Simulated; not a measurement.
Pressure series in ZnS

Take ZnS (space group R3m, No. 160) as the base.

ZnS is taken in the trigonal space group R3m, hexagonal axes (No. 160), Pearson symbol hR6. Cell: a = 3.784 Å, b = 3.784 Å, c = 27.900 Å, α = 90.00°, β = 90.00°, γ = 120.00°. Zn1 on 3a sees 4 S at 2.319–2.323 Å (tetrahedral). Zn2 on 3a is coordinated by 4 S at 2.318 Å (tetrahedral). Zn3 on 3a is surrounded by 4 S at 2.320–2.323 Å (tetrahedral). S1 on 3a is coordinated by 4 Zn at 2.320–2.323 Å (tetrahedral). S2 on 3a is coordinated by 4 Zn at 2.318–2.323 Å (tetrahedral). S3 on 3a is coordinated by 4 Zn at 2.318 Å (tetrahedral). (Neighbours: up to the widest gap in distance over summed covalent radii, below 1.35, at either atom; cation-cation and far metal-metal contacts left out.)
(The calculation used a cell of 6 atoms; values per cell refer to that cell.)

Cell and atoms are relaxed at each pressure.

Computed with DFT with PBEsol, PAW potentials and a 420 eV plane-wave cutoff, no SOC.

Candidates:
(a) pressure 3 GPa
(b) pressure 0.7 GPa
(c) pressure 7.5 GPa
(d) pressure 0.3 GPa
(e) pressure 1.5 GPa

Base values:

- Band gap = 2.13 eV

Task: Order them by band gap, lowest first.

Result: (d) pressure 0.3 GPa (2.15 eV), (b) pressure 0.7 GPa (2.17 eV), (e) pressure 1.5 GPa (2.21 eV), (a) pressure 3 GPa (2.29 eV), (c) pressure 7.5 GPa (2.48 eV)

Load acts through the strain it causes; cell and atoms are relaxed under it. No phonon test of stability was made. No other phases were tried under pressure. This is not the structure that ZnS has at room temperature and ambient pressure.
